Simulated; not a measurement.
Terminations of the (100) surface of fcc Cu, measured from the surface 'clean 1x1'. Atoms come from or go to: Cr: bcc Cr, antiferromagnetic, Cu: fcc Cu, Ga: alpha gallium, Ge: germanium, In: tetragonal indium, Mg: hcp Mg, Mn: fcc-type Mn, layered antiferromagnet, Os: hcp Os, Pb: fcc Pb, Pd: fcc Pd, Sn: beta tin, Ti: hcp Ti. ΔE is the energy of forming the row's surface from that one (negative: more stable at these reservoirs); the vacuum level's shift is aligned on the shared bottom. No zero-point or thermal terms. These are constructed structures in small cells; real faces may alloy, dewet or reconstruct in larger ones, and not all known structures of the face are among them. Slabs of about 9 Å with all that they carry, Fermi-Dirac smearing of 0.1 eV. Bottom of the slabs: a bare face, its two planes held. Relaxed from the named starts with such symmetry as they have, on meshes of like density; energies extrapolated to zero smearing; no spin-orbit coupling, no U. Spin-polarised runs, if any, are marked in brackets, and their order is one that fits the cell; the others ran without spin. The Cr layer lost its starting moment and ended non-magnetic; antiferromagnetic order within the layer does not fit its 1x1 cell and could lie lower. A dash marks a value that is undefined for that row (no clear gap, or no work function of a gapped slab) or was not read reliably on its mesh.

Calculation: PBE (plane waves to 420 eV, PAW).

```
surface                                                                         atoms added per 1x1  ΔE per 1x1 (eV)  shift of the vacuum level (eV)  work function (eV)
------------------------------------------------------------------------------  -------------------  ---------------  ------------------------------  ------------------
a layer of Ti in place of the second plane                                             -1 Cu, +1 Ti             0.00                           -0.58                3.96
a layer of Cr in place of the second plane [spin start, non-magnetic]                  +1 Cr, -1 Cu             0.86                           -0.30                4.31
a pseudomorphic layer of Ge in the host's stacking                                            +1 Ge            -0.19                           -0.22                4.33
clean 1x1                                                                                      none             0.00                            0.00                4.53
a layer of Os in place of the third plane                                              -1 Cu, +1 Os             1.06                           -0.13                4.27
c(2x2) layer of Pb, one a cell, on the site that continues the host's stacking              +0.5 Pb                ?                           -0.55                4.00
a layer of Mg in place of the second plane                                             -1 Cu, +1 Mg                ?                           -0.03                4.52
a layer of Sn in place of the second plane                                             -1 Cu, +1 Sn                ?                            0.39                4.88
a pseudomorphic layer of Pd in the host's stacking                                            +1 Pd                ?                            0.58                5.11
a pseudomorphic layer of Ga in the host's stacking                                            +1 Ga            -0.32                           -0.10                4.45
a pseudomorphic layer of In in the host's stacking                                            +1 In                ?                           -0.64                3.91
a layer of Mn in place of the second plane [spin, 3.4 μB a cell]                       -1 Cu, +1 Mn             0.45                           -0.21                4.29
```

Task: Complete the blanks.

Result: 
- c(2x2) layer of Pb, one a cell, on the site that continues the host's stacking, ΔE per 1x1 (eV): -0.28
- a layer of Mg in place of the second plane, ΔE per 1x1 (eV): 0.26
- a layer of Sn in place of the second plane, ΔE per 1x1 (eV): 1.65
- a pseudomorphic layer of Pd in the host's stacking, ΔE per 1x1 (eV): -0.07
- a pseudomorphic layer of In in the host's stacking, ΔE per 1x1 (eV): 0.66
